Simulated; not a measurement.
Start from WS2 in the 2H-MoS2 type structure (space group P6_3/mmc, No. 194; a = 3.1543 Å, c = 12.1409 Å; layered, stacked along the Cartesian z axis). Axes: x lies along a and z along c of the hexagonal cell.

Computed with PBE-D3(BJ) (plane waves to 420 eV, PAW, scalar-relativistic without spin-orbit coupling), earlier PAW set.

One thing is altered: the cell is stretched by 1.05 % along x with no lateral relaxation; the atoms relax in the strained cell.

Task: Predict the stress tensor and what it implies for the stiffness.

Result: Stress of the strained cell less that of the base (GPa, compression positive):
```
  -2.55    0.00    0.00
   0.00   -0.57    0.00
   0.00    0.00   -0.13
```

Then −Δσ_ii/ε with ε = 0.0105 gives relaxed-ion elastic constants: C11 ≈ 243 GPa and C12 ≈ 54 GPa.

Stability against distortions was not tested.

The program is a code for electronic structure.
